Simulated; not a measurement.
```yaml
crystal:
  lattice:
    - [5.31365, -0.00555, 0.10227]
    - [-0.00869, 10.09832, 0.04099]
    - [0.19670, 0.04128, 10.12925]
  atoms:
    - { symbol: Hf, position: [0.54544, 0.36285, 0.13059] }
    - { symbol: Hf, position: [0.52883, 0.37739, 0.63983] }
    - { symbol: Si, position: [0.55531, 0.88851, 0.14038] }
    - { symbol: Hf, position: [0.53677, 0.86419, 0.62606] }
    - { symbol: Hf, position: [0.97352, 0.36451, 0.38765] }
    - { symbol: Hf, position: [0.97080, 0.36232, 0.87668] }
    - { symbol: Hf, position: [0.98351, 0.86754, 0.37037] }
    - { symbol: Hf, position: [0.93246, 0.86387, 0.88648] }
    - { symbol: Hf, position: [0.47229, 0.13479, 0.38498] }
    - { symbol: Hf, position: [0.46800, 0.12857, 0.88302] }
    - { symbol: Hf, position: [0.49082, 0.64371, 0.36790] }
    - { symbol: Hf, position: [0.44306, 0.63897, 0.88488] }
    - { symbol: Hf, position: [0.03766, 0.12640, 0.13553] }
    - { symbol: Hf, position: [0.02936, 0.12484, 0.63777] }
    - { symbol: Hf, position: [0.03706, 0.61208, 0.14450] }
    - { symbol: Hf, position: [0.04367, 0.63465, 0.62642] }
    - { symbol: O, position: [0.87531, 0.46197, 0.05199] }
    - { symbol: O, position: [0.87108, 0.46880, 0.56093] }
    - { symbol: O, position: [0.85222, 0.96191, 0.07143] }
    - { symbol: O, position: [0.86395, 0.96982, 0.54547] }
    - { symbol: O, position: [0.67481, 0.47844, 0.29615] }
    - { symbol: O, position: [0.63823, 0.46691, 0.81600] }
    - { symbol: O, position: [0.62981, 0.96661, 0.29399] }
    - { symbol: O, position: [0.63849, 0.97259, 0.79359] }
    - { symbol: O, position: [0.13654, 0.04111, 0.31407] }
    - { symbol: O, position: [0.12867, 0.03046, 0.81965] }
    - { symbol: O, position: [0.16479, 0.53713, 0.31956] }
    - { symbol: O, position: [0.15143, 0.52280, 0.79349] }
    - { symbol: O, position: [0.37328, 0.01236, 0.06927] }
    - { symbol: O, position: [0.36427, 0.02996, 0.55979] }
    - { symbol: O, position: [0.37752, 0.52853, 0.06259] }
    - { symbol: O, position: [0.38034, 0.53886, 0.55202] }
    - { symbol: O, position: [0.28329, 0.27274, 0.26130] }
    - { symbol: O, position: [0.27566, 0.26057, 0.75866] }
    - { symbol: O, position: [0.31510, 0.78346, 0.22955] }
    - { symbol: O, position: [0.26170, 0.77155, 0.74875] }
    - { symbol: O, position: [0.23106, 0.25958, 0.00939] }
    - { symbol: O, position: [0.21539, 0.26342, 0.51115] }
    - { symbol: O, position: [0.11370, 0.72186, 0.98421] }
    - { symbol: O, position: [0.24091, 0.77164, 0.49164] }
    - { symbol: O, position: [0.72964, 0.22387, 0.00721] }
    - { symbol: O, position: [0.71247, 0.24028, 0.50736] }
    - { symbol: O, position: [0.60179, 0.78156, 0.00561] }
    - { symbol: O, position: [0.74381, 0.73237, 0.49863] }
    - { symbol: O, position: [0.78148, 0.23316, 0.25816] }
    - { symbol: O, position: [0.77159, 0.23277, 0.75663] }
    - { symbol: O, position: [0.79263, 0.74066, 0.24339] }
    - { symbol: O, position: [0.76048, 0.72707, 0.75734] }
```

Computed with PBE (plane waves to 420 eV, PAW). No spin–orbit coupling; PBE gaps are too small against experiment. Its k-point mesh 4×2×2, Fermi–Dirac width 0.01 eV.

Q: Give the composition and order of this alloy cell, and its volume, bond lengths and gap.

A: A 48-atom cell of (Hf,Si)O2 started in the polar orthorhombic (Pca2_1) structure, site fractions Hf 0.938, Si 0.062, short-range order -0.07 among the nearest mixed sites of the first mixed sublattice (0 is random, a negative value favours unlike neighbours), space group P1 at the end.
* **volume per atom**: 11.32 Å³
* **Hf–O bonds (within 1.22 times the sum of covalent radii)**: 2.180 Å on average, from 1.987 to 2.900 (106)
* **O–Si bonds (within 1.22 times the sum of covalent radii)**: 1.806 Å on average, from 1.750 to 1.861 (5)
* **check of the structure type**: not passed: over a tenth of the atoms count other neighbours than the ideal type within 1.2 times their shortest bond (scaled by covalent radii), so no mixing enthalpy is given
* **PBE gap over the mesh and listed points off it**: 4.31 eV
